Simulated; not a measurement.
The parent structure is Ta in the bcc (W type) structure (space group Im-3m, No. 229; relaxed with 0.1 eV smearing).

```xyz
1
Lattice="-1.6602 1.6602 1.6602 1.6602 -1.6602 1.6602 1.6602 1.6602 -1.6602" Properties=species:S:1:pos:R:3 pbc="T T T"
Ta     0.0000     0.0000     0.0000
```

Cartesian axes are those of the cell as printed.

The values are results of PBE, no SOC, not measurements.

Base values:

The shortest interatomic distance comes out as 2.876 Å.

Perturbation: uniaxial strain ε_zz = −1.00 %, all other strain components held at zero, atoms relaxed at fixed cell.

### Question
What does the calculation give for the energy relative to the base, stress and shortest interatomic distance after the change?

### Answer
The energy rises by 1.5 meV/atom; the stress (xx, yy, zz, yz, xz, xy; compression positive) comes out as (1.6, 1.6, 2.7, 0.0, 0.0, 0.0) GPa; the shortest interatomic distance decreases by 0.010 Å to 2.866 Å.

Whether these cells are dynamically stable was not tested. All final runs are without spin polarisation.
